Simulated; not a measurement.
Band offsets of GaAs less AlAs at a (001) junction, both in the zinc blende type on the lattice of AlAs strained by -1 %, plain interfaces, from a 6/6 superlattice relaxed at PBE. Every level ran on that geometry; hybrids on coarser meshes.

Levels used, each named beside its values: PBE (plane waves to 420 eV, PAW); HSE06 (plane waves to 420 eV, PAW); HSE06 with spin-orbit coupling (plane waves to 420 eV, PAW). Geometries and values that name no level are of the first. Values not marked SOC have no spin–orbit coupling; PBE gaps are too small against experiment. Its k-point mesh 8×8×1, Fermi–Dirac width 0.01 eV. HSE06 ran on meshes of its own (5×5×4, 4×4×1, 4×4×3); its edges and gaps are taken over the mesh and over extra points off it, mostly where PBE has its edges.

| level | valence offset (eV) | conduction offset (eV) | alignment |
|---|---|---|---|
| PBE | +0.47 | -0.73 | type I |
| HSE06 edges, PBE line-up | (withheld) | (withheld) | (withheld) |
| HSE06 | (withheld) | (withheld) | – |
| HSE06+SOC | (withheld) | (withheld) | (withheld) |

Complete the blanks.


- HSE06 edges, PBE line-up, valence offset (eV): +0.52
- HSE06 edges, PBE line-up, conduction offset (eV): -0.45
- HSE06 edges, PBE line-up, alignment: type I
- HSE06, valence offset (eV): +0.53
- HSE06, conduction offset (eV): -0.43
- HSE06+SOC, valence offset (eV): +0.55
- HSE06+SOC, conduction offset (eV): -0.42
- HSE06+SOC, alignment: type I

Against the last row, PBE's valence offset differs by -0.08 eV and its conduction offset by -0.31 eV (PBE less that row).
